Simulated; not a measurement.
System: cubic perovskite RbZnF3. Method: PBE (PAW).

Run with plane-wave cutoff 520 eV, 8×8×8 k mesh, Fermi–Dirac smearing 0.01 eV, scalar-relativistic PAW data made under PBE.

The cell is scaled about its equilibrium volume:

| V (Å³/atom) | P (GPa) | direct gap at Γ (eV) | smallest gap on the k mesh (eV) |
|---|---|---|---|
| 13.806 | 4.87 | 5.348 | 3.887 |
| 14.100 | 3.05 | 5.180 | 3.822 |
| 14.393 | 1.44 | 5.019 | 3.759 |
| 14.687 | 0.00 | 4.865 | 3.698 |
| 14.981 | -1.28 | 4.716 | 3.638 |
| 15.275 | -2.42 | 4.574 | 3.580 |
| 15.568 | -3.44 | 4.437 | 3.523 |

The fundamental gap (3.70 eV at the equilibrium volume, with added k points) lies elsewhere than Γ–Γ.

Spin–orbit coupling is not included.

The program is an electronic-structure code.
